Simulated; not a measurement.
## CsCl-type AlIr (cell taken from a computed entry): properties by level of theory

| level (code) | equilibrium lattice constant a (Å) | cohesive energy (eV/atom) |
|---|---|---|
| LDA | 2.969 | 7.61 |
| PBE | 3.015 | 6.31 |
| PBEsol | 2.989 | 7.03 |
| PBE-D3(BJ) | 2.985 | 6.89 |
| r²SCAN | 2.993 | 6.40 |

Caveats: the relaxation could not lower the start's symmetry, so the cell can be a saddle point above a distorted one (LDA, PBE, PBEsol, PBE-D3(BJ), r²SCAN). The program's density-functional and Hartree–Fock values are scalar-relativistic unless marked +SOC, with PAW data made under PBE.

Free atoms are spin-polarised, in the lowest state found; at levels without +SOC their spin–orbit coupling is left out.

The computed numbers hold no vibrational or temperature effects.

The program is a first-principles code.
